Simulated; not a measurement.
## Energy of hypothetical NiAs-type TiC (space group No. 194, Ti on the Ni sites) less that of rock-salt TiC, by level of theory

No measured value is used here.

```csv
level (code),value (meV/atom)
PBE,439
PBEsol,466
PBE-D3(BJ),464
```

Each level is taken at its own relaxed cell. The program's density-functional and Hartree–Fock values are scalar-relativistic unless marked +SOC, with PAW data made under PBE.

The program is a code for electronic structure.
